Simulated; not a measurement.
**C (diamond structure), cut as [110] fin, 4.20 nm by 1.26 nm, 6 periods a cell, H-ended**

Level of theory: PBE, support functions at accuracy medium on the grid of 420 eV (PAW).

Basis: localised support functions (accuracy medium) on a full density matrix. k-points: zone centre alone; occupations: fixed; spin polarisation not allowed. No spin-orbit coupling.

 The period along the axis is held at the bulk value.

Levels round the gap, from the highest filled one. The participation number counts the atoms that a level spreads over, the last column its weight on the ending and the atoms that carry it.

| level | E (eV) | participation number | weight |
|---|---|---|---|
| filled, level 3335 | -0.44 | 772 | 0.02 |
| filled, level 3336 | -0.41 | 953 | 0.10 |
| filled, level 3337 | -0.40 | 730 | 0.09 |
| filled, level 3338 | -0.39 | 773 | 0.06 |
| filled, level 3339 | -0.29 | 1076 | 0.14 |
| filled, level 3340 | -0.25 | 758 | 0.06 |
| filled, level 3341 | -0.18 | 759 | 0.02 |
| filled, level 3342 | 0.00 | 736 | 0.02 |
| empty, level 3343 | 1.93 | 247 | 0.95 |
| empty, level 3344 | 1.99 | 259 | 0.95 |
| empty, level 3345 | 2.07 | 287 | 0.95 |
| empty, level 3346 | 2.19 | 277 | 0.96 |
| empty, level 3347 | 2.28 | 305 | 0.96 |
| empty, level 3348 | 2.41 | 307 | 0.93 |
| empty, level 3349 | 2.46 | 210 | 0.97 |
| empty, level 3350 | 2.46 | 254 | 0.96 |
